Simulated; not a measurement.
Consider the energy of the planar defects of cell A: its excess over the perfect crystal divided by two times its cross-section, so a mean of the two. Reaction: 40 Ir (fcc) → cell A.

Cell A: a periodic cell of Ir (fcc, Fm-3m) with two planar defects parallel to (310), composition Ir40, 23.7 Å² in cross-section and 25.3 Å long, its in-plane vectors held at the host's; spin state with PBE: run without spin, k-point mesh 9×6×2.
```
Ir
1.0
    3.87175     0.00000     0.00000
    0.00000     6.12178     0.00000
    0.00000     0.00000    25.29935
Ir
40
Direct
  0.00000   0.42839   0.07213
  0.00000   0.62630   0.21343
  0.50000   0.72485   0.04306
  0.50000   0.12454   0.09203
  0.50000   0.92775   0.18943
  0.50000   0.32964   0.23750
  0.50000   0.52527   0.14070
  0.00000   0.04334   0.02351
  0.00000   0.82863   0.11597
  0.00000   0.22602   0.16651
  0.00000   0.42740   0.31058
  0.00000   0.63026   0.45704
  0.50000   0.72884   0.28657
  0.50000   0.12916   0.33346
  0.50000   0.92667   0.42775
  0.50000   0.31179   0.47650
  0.50000   0.52646   0.38406
  0.00000   0.02560   0.26247
  0.00000   0.82985   0.35928
  0.00000   0.23047   0.40794
  0.50000   0.42875   0.57213
  0.50000   0.23084   0.71343
  0.00000   0.13230   0.54306
  0.00000   0.73260   0.59203
  0.00000   0.92939   0.68943
  0.00000   0.52751   0.73750
  0.00000   0.33187   0.64070
  0.50000   0.81381   0.52351
  0.50000   0.02852   0.61597
  0.50000   0.63112   0.66651
  0.50000   0.42974   0.81058
  0.50000   0.22688   0.95704
  0.00000   0.12830   0.78657
  0.00000   0.72798   0.83346
  0.00000   0.93047   0.92775
  0.00000   0.54535   0.97650
  0.00000   0.33068   0.88406
  0.50000   0.83154   0.76247
  0.50000   0.02729   0.85928
  0.50000   0.62667   0.90794
```

Reference: Ir (fcc, Fm-3m), 1 atom in the cell, the relaxed perfect crystal repeated, atoms not moved again; spin state with PBE: run without spin, k-point mesh 9×6×58 on the run's own vectors.

Computed with an electronic-structure code (plane waves, PAW), the program's default PAW set, cutoff 420 eV, 500 eV for r2SCAN. The structures are at rest with PBE, within the held lattices; other levels are single points on them. Neutral cells; Fermi-Dirac smearing of at most 0.10 eV in the solids, energies taken to zero width. The lattices are those relaxed with PBE, so at other levels the solids can be strained, which adds to the spread. Larger cells are relaxed from a start prepared with the learned potential CHGNet, on a coarser mesh till forces fall under 0.03 eV/Å, which some starts already meet. A dispersion term (D3(BJ), or D4 for r2SCAN) was computed beside these levels and is taken off wherever the name lacks it. Static lattices, no vibrational contributions. Cells are local rest points, mostly with their start's symmetry. The runs are scalar-relativistic, without spin-orbit coupling. No correction for cell size. The meshes may leave some tens of mJ/m² unsettled. Cell A has symmetry Pmn2₁ within 0.02 Å and got no random move, so less symmetric positions, which may lie lower, weren't tried. Values are rounded to 10 mJ/m².

Q: Estimate the value that r2SCAN returns for this input.

A: 1700 mJ/m², for 40 Ir (fcc) → cell A.

Q: How does the value move with the functional?

A: 
```json
[
 {"Method": "PBE", "value (mJ/m²)": "1600", "less r2SCAN": "-100"}
]
```

The levels shown span 100 mJ/m², from PBE (1600) to r2SCAN (1700).

The program is a quantum-chemistry and plane-wave code.
